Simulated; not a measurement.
A run: Ge with a change (Ge → Cd); plane-wave PAW DFT at the PBE level (420 eV), no spin-orbit coupling.

Input:

Input:
```yaml
crystal:
  lattice:
    - [0, 3.3467058195, 3.3467058195]
    - [3.3467058195, 0, 3.3467058195]
    - [3.3467058195, 3.3467058195, 0]
  atoms:
    - { symbol: Cd, position: [0.5, 0.5, 0.5] }
    - { symbol: Cd, position: [0.75, 0.75, 0.75] }
basis: { ecutwfc: 420, ecutrho_ratio: 4, xc_grid: 2, fft_grid_basis: typed }
kpoints: { mp_grid: { grid: [12, 12, 12] } }
hamiltonian:
  xc: pbe
  dispersion: none
  pseudopotentials: { kind: paw }
scf: { occupations: { method: fermi_dirac, width: 0.05 }, convergence: { dr2_threshold: 0.0000000002 } }
output: { forces: true, stress: true }
checkpoint: { write: state.ck, write_every: 1000 }
```

Output (explanatory and most iteration lines left out):

```
Pseudopotential: Cd, paw, valence charge 20
Crystal: 2 atoms, lattice volume = 74.969 Å³
Basis set: ecut = 420 eV, 1459 PW (Γ), exchange–correlation on 64×64×64 points (8 copies of the dense FFT grid, shifted against one another)
Bands: 24, of which v1, the nominal top of the filled ones, is band 20 counted from 1 (19 counted from 0)
Symmetry: 48 space group operations
Space group: Fd-3m (ITA 227), of the structure as read, at distance tolerance 4.2e-5 Å
k-points: 72 of 1728
Functional: x = pbe(κ = 0.804, μ = 0.2195149727645171), c = pbe(β = 0.06672455060314922)
SCF iter   1: F=—  HF=-16508.250020 eV  |F-HF|=—  |Δ(HF+E_count)|=         —  Δρ=6.94e-4  dr2=5.26e-4  ethr=1.77e-3  ⟨swp⟩=5.6  Hψ=6966  notcnv=0
SCF iter   2: F=—  HF=-16508.250979 eV  |F-HF|=—  |Δ(HF+E_count)|=   9.59e-4  Δρ=2.34e-4  dr2=8.78e-5  ethr=1.31e-6  ⟨swp⟩=2.3  Hψ=3523  notcnv=0
SCF 1 converged in 7 iterations: F = -16508.251014 eV  dr2 = 1.03e-11
SCF converged after 7 iterations
Free energy (F): -16508.251014 eV
Internal energy: -16508.241302 eV  (E = F + TS)
E sigma→0 (E₀):  -16508.246158 eV
Entropy (-TS):   -0.009712 eV (-4.856 meV/atom)
Fermi energy:    6.860704 eV
--- Forces (eV/Å), atoms counted from 1 ---
  atom   1  Cd     0.00000000    -0.00000000    -0.00000000
  atom   2  Cd    -0.00000000    -0.00000000     0.00000000
--- Stress (GPa, compression-positive) ---
       -0.000189      -0.000000       0.000000
        0.000000      -0.000189       0.000000
       -0.000000      -0.000000      -0.000189
  P = ⅓ Tr σ = -0.0002 GPa (-0.002 kbar)
```

A substituted structure can be a hypothetical phase: it was relaxed in the symmetry of its start and not tested for stability.
